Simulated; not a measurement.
The reference is Rh in the fcc (Cu type) structure (space group Fm-3m, No. 225; relaxed with 0.1 eV smearing).

```yaml
crystal:
  lattice:
    - [0.00000, 1.91608, 1.91608]
    - [1.91608, 0.00000, 1.91608]
    - [1.91608, 1.91608, 0.00000]
  atoms:
    - { symbol: Rh, position: [0.00000, 0.00000, 0.00000] }
```

Cartesian axes are those of the cell as printed.

Method: PBE, no spin-orbit coupling, earlier PAW set.

One thing is altered: uniaxial strain ε_zz = −1.27 %, all other strain components held at zero, atoms relaxed at fixed cell.

### Question
How does this affect the stress?

### Answer
The stress (xx, yy, zz, yz, xz, xy; compression positive) comes out as (2.4, 2.4, 5.4, 0.0, 0.0, 0.0) GPa.

Stability against distortions was not tested. All final runs are without spin polarisation.
